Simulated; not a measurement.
A geometry from early in the relaxation of Sr on the 1x1 (111) surface of rock-salt TiN (cut with top plane N), one in a 2x2 cell, started at the site 'top N'.

Host crystal: rock-salt TiN, a metal or without a clear band gap (PBE).

```
CELL_PARAMETERS angstrom
      6.00603     0.00000     0.00000
     -3.00301     5.20137     0.00000
      0.00000     0.00000    26.50000
ATOMIC_POSITIONS crystal
  N  0.33333 0.16667 0.37010
  N  0.33333 0.66667 0.37010
  N  0.83333 0.16667 0.37010
  N  0.83333 0.66667 0.37010
  Ti 0.16667 0.33333 0.39923
  Ti 0.16667 0.83333 0.39923
  Ti 0.66667 0.33333 0.39923
  Ti 0.66667 0.83333 0.39923
  N  0.00000 0.00000 0.45713
  N  0.00000 0.50000 0.45713
  N  0.50000 0.00000 0.45713
  N  0.50000 0.50000 0.45713
  Ti 0.33333 0.16667 0.50000
  Ti 0.33333 0.66667 0.50000
  Ti 0.83333 0.16667 0.50000
  Ti 0.83333 0.66667 0.50000
  N  0.16667 0.33333 0.54287
  N  0.16667 0.83333 0.54287
  N  0.66667 0.33333 0.54287
  N  0.66667 0.83333 0.54287
  Ti 0.00000 0.00000 0.60077
  Ti 0.00000 0.50000 0.60077
  Ti 0.50000 0.00000 0.60077
  Ti 0.50000 0.50000 0.60077
  N  0.33333 0.16667 0.62990
  N  0.33333 0.66667 0.62990
  N  0.83333 0.16667 0.62990
  N  0.83333 0.66667 0.62990
  Sr 0.33333 0.16667 0.73254
```

Model: 29-atom slab, 6.9 Å thick at the start under the adsorbate (thin: gaps and levels are the slab's own), 5x5x1 mesh, Fermi-Dirac 0.1 eV, dipole correction, one frame; held to the start's symmetry, so lower structures may exist; no spin, no spin-orbit, no U, no dispersion correction.

Question: Which of the free atoms feel forces over three tenths of the largest with PBE, and what are they? Held atoms (counted from 1): 1, 2, 3, 4, 5, 6, 7, 8, 9, 10, 11, 12.

Answer: 

| atom | Fx (eV/Å) | Fy | Fz |
|---|---|---|---|
| N25 | 0.00 | 0.00 | 2.24 |
| Ti21 | -0.56 | -0.33 | -1.62 |
| Ti23 | 0.56 | -0.33 | -1.62 |
| Ti24 | 0.00 | 0.65 | -1.62 |
| Ti22 | 0.00 | 0.00 | -1.31 |
| Sr29 | 0.00 | 0.00 | -1.20 |
| N20 | 0.00 | 0.00 | 1.19 |
| N17 | 0.04 | -0.02 | 1.15 |
| N18 | 0.00 | 0.05 | 1.15 |
| N19 | -0.04 | -0.02 | 1.15 |
| N26 | 0.12 | 0.07 | 0.97 |
| N27 | 0.00 | -0.14 | 0.97 |
| N28 | -0.12 | 0.07 | 0.97 |
